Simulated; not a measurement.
# Several settings converged on a (001) slab of FeO (cut from a parent of space group no. 225; 8 atoms in the cell)

```xyz
8
Lattice="3.0526 0.0000 0.0000 -3.0526 3.0526 0.0000 0.0000 0.0000 20.4755" Properties=species:S:1:pos:R:3 pbc="T T T"
Fe     0.0000     0.0000     9.1585
Fe    -1.5263     1.5263     7.0000
Fe     0.0000     0.0000    13.4755
Fe    -1.5263     1.5263    11.3170
O     -1.5263     1.5263     9.1585
O      0.0000     0.0000     7.0000
O     -1.5263     1.5263    13.4755
O      0.0000     0.0000    11.3170
```
Moments meant for the start (each program seeds them in its own way; μB, in the order of the atoms Fe Fe Fe Fe O O O O): 4.0 4.0 4.0 4.0 0.0 0.0 0.0 0.0.

Base method: PBEsol, default PAW files made with PBE (plane waves).

Base settings: basis.ecutwfc = 420 eV; kpoints.mp_grid.grid = 5 5 1; hamiltonian.xc = pbesol; hamiltonian.pseudopotentials = {kind: paw} (the program's default PAW files); magnetization.spin_polarized = true; scf.occupations.method = fermi_dirac; scf.occupations.width = 0.01 eV.

The count of work is k-points × plane waves × bands × iterations; it is no time. 

**The vacuum**

The mesh stays at the base's, so the ladder's end is converged at best in this setting alone.

Only quantities that move along the ladder and can be compared are tabulated.

These are the values that this program gave, and no reference: magnetic slabs can end in a higher state.

| vacuum between outermost atoms (Å) | free energy less the last step's (meV/atom) | largest difference of a force vector from the last step's (eV/Å) | count of work / last |
|---|---|---|---|
| 3.0 | -43.90 | 0.696 | 0.26 |
| 4.0 | -15.93 | 0.489 | 0.27 |
| 5.0 | -4.86 | 0.332 | 0.35 |
| 6.0 | -1.26 | 0.163 | 0.34 |
| 7.0 | -0.47 | 0.019 | 0.37 |
| 8.0 | -0.19 | 0.007 | 0.40 |
| 10.0 | -0.08 | 0.001 | 0.48 |
| 12.0 | 0.03 | 0.000 | 0.54 |
| 14.0 | -0.01 | 0.000 | 0.52 |
| 17.0 | 0.03 | 0.000 | 0.60 |
| 20.0 | 0.03 | 0.000 | 0.73 |
| 25.0 | 0.02 | 0.000 | 0.86 |
| 30.0 | 0.00 | 0.000 | 1.0 |

Smallest vacuum between outermost atoms (Å) that holds the forces within 0.01 eV/Å of the last step, with all finer ones: 8.0, at 0.40 of the last step's count of work; the step before is off by 0.019 eV/Å.

Smallest vacuum between outermost atoms (Å) that holds the free energy within 1 meV/atom of the last step, with all finer ones: 7.0, at 0.37 of the last step's count of work; the step before is off by 1.3 meV/atom.

**The plane-wave cutoff**

The mesh stays at the base's, so the ladder's end is converged at best in this setting alone.

Only quantities that move along the ladder and can be compared are tabulated.

These are the values that this program gave, and no reference: magnetic slabs can end in a higher state.

```csv
basis.ecutwfc,free energy less the last step's (meV/atom),largest difference of a force vector from the last step's (eV/Å),count of work / last
210 eV,7658.57,0.788,0.11
250 eV,2268.12,0.106,0.14
295 eV,491.68,0.205,0.20
355 eV,48.44,0.010,0.26
420 eV,5.59,0.001,0.33
505 eV,1.31,0.001,0.44
630 eV,0.51,0.000,0.65
840 eV,0.00,0.000,1.0
```

Coarsest basis.ecutwfc that holds the forces within 0.005 eV/Å of the last step, with all finer ones: 420 eV, at 0.33 of the last step's count of work; the step before is off by 0.010 eV/Å.

Coarsest basis.ecutwfc that holds the free energy within 5 meV/atom of the last step, with all finer ones: 505 eV, at 0.44 of the last step's count of work; the step before is off by 5.6 meV/atom.

On the base run: the starting cell has typed, rounded lattice constants, without a prior relaxation at this level. The slab is cut from that crystal, and its faces are unrelaxed. Its lattice was rescaled by up to half a per cent. The magnetic order is the one reached from a ferromagnetic start (all Fe moments parallel), whereas bulk FeO is antiferromagnetic; other orders were not searched systematically, so this need not be the slab's ground state. In the base run, forces exceed 1 eV/Å. Without a gap this mesh is coarse (it stands for a supercell whose shortest in-plane vector is 15 Å).

Left out of this page: 1 run of the series with a known weakness of the program.

Keys are those of the program.
